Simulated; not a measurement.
# Pressure series in SiS2

Start from SiS2 (space group Ibam, No. 72; a = 6.3657 Å, b = 11.1269 Å, c = 5.5927 Å; made of chains).

Cell and atoms are relaxed at each pressure.

Level of theory: PBE (plane waves to 420 eV, PAW, spin-orbit coupling left out).

Notes on the quantities. enthalpy: H = E + PV relative to the base's energy.

```json
[
 {"variant": "base", "band gap": "3.10 eV", "density": "1.55 g/cm³", "enthalpy": "–", "shortest interatomic distance": "2.149 Å"},
 {"variant": "pressure 1.8 GPa", "band gap": "2.65 eV", "density": "2.12 g/cm³", "enthalpy": "+0.30 eV/atom", "shortest interatomic distance": "2.141 Å"},
 {"variant": "pressure 4.2 GPa", "band gap": "2.36 eV", "density": "2.37 g/cm³", "enthalpy": "+0.64 eV/atom", "shortest interatomic distance": "2.133 Å"},
 {"variant": "pressure 9 GPa", "band gap": "2.14 eV", "density": "2.67 g/cm³", "enthalpy": "+1.24 eV/atom", "shortest interatomic distance": "2.120 Å"},
 {"variant": "pressure 18 GPa", "band gap": "1.65 eV", "density": "3.04 g/cm³", "enthalpy": "+2.24 eV/atom", "shortest interatomic distance": "2.101 Å"},
 {"variant": "pressure 30 GPa", "band gap": "0.68 eV", "density": "3.39 g/cm³", "enthalpy": "+3.43 eV/atom", "shortest interatomic distance": "2.083 Å"},
 {"variant": "pressure 45 GPa", "band gap": "zero", "density": "3.76 g/cm³", "enthalpy": "+4.77 eV/atom", "shortest interatomic distance": "2.069 Å"},
 {"variant": "pressure 60 GPa", "band gap": "zero", "density": "4.61 g/cm³", "enthalpy": "+5.86 eV/atom", "shortest interatomic distance": "2.311 Å"}
]
```

A case with no gap was solved on a k-mesh chosen for an insulator, which is coarse for it. From pressure 1.8 GPa on, the ratio c/a lies over 15 % above the base's, so the cell there is far from its starting form. Between 45 and 60 GPa the density jumps and the shortest distance grows, so the atoms have rearranged within the same space group. Load acts through the strain it causes; cell and atoms are relaxed under it. No phonon test of stability was made. Competing high-pressure phases were not computed. All final runs are without spin polarisation. No dispersion term is included, though the crystal is made of layers, chains or molecules, so the chains of the base lie too far apart, and the large changes up to 1.8 GPa are overstated. A zero or small gap of SiS2 under pressure 45 GPa can be the functional's error rather than a property of the material.

The program is a first-principles code.
